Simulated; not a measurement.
The parent structure is SiC in the wurtzite structure (space group P6_3mc, No. 186; a = 3.075 Å, c = 5.048 Å). Axes: x lies along a and z along c of the hexagonal cell.

The values are results of r2SCAN (PAW, no spin-orbit coupling), not measurements.

Free-standing slabs (4 atom(s) a layer) normal to the y axis with 15 Å of vacuum; in-plane cell held at bulk.

A slab of 4 layers was cut from it and its atoms were relaxed. Results, from bulk to slab:

The smallest direct gap drops by 2.37 eV (4.48 eV → 2.11 eV); the band gap falls by 0.98 eV, from 2.65 eV to 1.67 eV; the gap character is indirect, k = (0.091, 0, 0) in the run's primitive reciprocal basis → X–U (80 % along).

In the 4-layer slab the highest valence level at Γ lies only 0.02 eV below the band maximum, so the exact k-point of the maximum means little. For comparison, the gap character at other thicknesses: 3 layers gives indirect, k = (0.091, 0, 0) in the run's primitive reciprocal basis → U; 1 layer gives indirect, Γ–X (62 % along) → U; 2 layers gives indirect, Γ–X (33 % along) → X–U (60 % along).

Whether these cells are dynamically stable was not tested. k-point labels follow each cell's own Brillouin zone.
